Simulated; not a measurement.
We consider L1₂ (Cu3Au-type) Cu3Au, described by r²SCAN0 (plane waves, PAW).

Run with plane-wave cutoff 520 eV, 8×8×8 k mesh, Fermi–Dirac smearing 0.05 eV, no spin polarisation, scalar-relativistic PAW data made under PBE.

Pressure at four volumes; x = ln(V/13.120 Å³). One pressure is withheld.

```json
[
 {"V (Å³/atom)": "12.464", "x": "-0.0513", "P (GPa)": "?"},
 {"V (Å³/atom)": "12.880", "x": "-0.0185", "P (GPa)": "3.23"},
 {"V (Å³/atom)": "13.120", "x": "0.0000", "P (GPa)": "0.36"},
 {"V (Å³/atom)": "13.776", "x": "0.0488", "P (GPa)": "-6.00"}
]
```

Pass a parabola P(x) through the three rows shown, estimate the bulk modulus and its pressure derivative near zero pressure, and predict the withheld pressure.

Slopes between the rows: (0.36 − (3.23))/(0.0000 − (-0.0185)) = -155.14 and (-6.00 − (0.36))/(0.0488 − (0.0000)) = -130.33 GPa. Their difference over the span 0.0673 is c = 24.81/0.0673 = 368.6 GPa, so P(x) = 3.23 + (-155.14)(x − (-0.0185)) + 368.6 (x − (-0.0185))(x − (0.0000)). At the middle row B = −dP/dx = −[-155.14 + 368.6 × 0.0185] = 148.3 GPa, and B′ = dB/dP = 2c/B = 5.0. At x = -0.0513 the parabola gives 8.94 GPa; the run gives 8.99 GPa. The Birch–Murnaghan fit to the energies at all volumes has B0 = 146 GPa and B′ = 5.1.

Note: the run has no spin polarisation, so it can have missed a magnetic state.

Spin–orbit coupling is not included; it can shift volumes and moduli of such heavy elements.
